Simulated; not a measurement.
Start of a relaxation of a bare LiF wire along [100], square section, 18 atoms a period:

```xyz
18
Lattice="15.5000 0.0000 0.0000 0.0000 15.5000 0.0000 0.0000 0.0000 4.0700" Properties=species:S:1:pos:R:3 pbc="T T T"
Li     5.7150     5.7150     0.0000
F      5.7150     5.7150     2.0350
F      5.7150     7.7500     0.0000
Li     5.7150     7.7500     2.0350
Li     5.7150     9.7850     0.0000
F      5.7150     9.7850     2.0350
F      7.7500     5.7150     0.0000
Li     7.7500     5.7150     2.0350
Li     7.7500     7.7500     0.0000
F      7.7500     7.7500     2.0350
F      7.7500     9.7850     0.0000
Li     7.7500     9.7850     2.0350
Li     9.7850     5.7150     0.0000
F      9.7850     5.7150     2.0350
F      9.7850     7.7500     0.0000
Li     9.7850     7.7500     2.0350
Li     9.7850     9.7850     0.0000
F      9.7850     9.7850     2.0350
```

Computed with PBE (plane waves to 420 eV, PAW). Mesh 1×1×8. No spin polarisation. Isolated but for its images some 11 Å away. An idealised model, cut from the bulk lattice. Fermi–Dirac width 0.02 eV. Atoms and the period are free.

What does it relax into, and how much energy is released?

The free energy falls by 0.645 eV a period.

```xyz
18
Lattice="15.5000 0.0000 0.0000 0.0000 15.5000 0.0000 0.0000 0.0000 3.7898" Properties=species:S:1:pos:R:3 pbc="T T T"
Li     5.8102     5.8102     0.0000
F      5.7185     5.7185     1.8949
F      5.6629     7.7500     0.0000
Li     5.7156     7.7500     1.8949
Li     5.8102     9.6898     0.0000
F      5.7185     9.7815     1.8949
F      7.7500     5.6629     0.0000
Li     7.7500     5.7156     1.8949
Li     7.7500     7.7500     0.0000
F      7.7500     7.7500     1.8949
F      7.7500     9.8371     0.0000
Li     7.7500     9.7844     1.8949
Li     9.6898     5.8102     0.0000
F      9.7815     5.7185     1.8949
F      9.8371     7.7500     0.0000
Li     9.7844     7.7500     1.8949
Li     9.6898     9.6898     0.0000
F      9.7815     9.7815     1.8949
```
